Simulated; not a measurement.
The reference is Al in the fcc (Cu type) structure (space group Fm-3m, No. 225; a = 3.994 Å; relaxed with 0.1 eV smearing). Axes: x, y, z lie along the cube axes.

Level of theory: DFT with r2SCAN, PAW potentials and a 500 eV plane-wave cutoff, scalar-relativistic without spin-orbit coupling.

Strains are applied to the cell and any free atomic positions relax.

One change was made to it. Results:

The energy goes up by 0.7 meV/atom; the shortest interatomic distance falls by 0.014 Å, from 2.824 Å to 2.810 Å; the pressure (mean of the normal stresses, compression positive) goes from zero to 1.0 GPa.

**Question.** Which change produced these results?
A. uniaxial strain ε_zz = −1.00 %
B. uniaxial strain ε_zz = −2.50 %
C. uniaxial strain ε_zz = −3.00 %

**Answer.** A, uniaxial strain ε_zz = −1.00 %. For comparison, the energy relative to the base in the other runs: uniaxial strain ε_zz = −2.50 % gives +4.5 meV/atom; uniaxial strain ε_zz = −3.00 % gives +6.6 meV/atom.

No phonon test of stability was made.
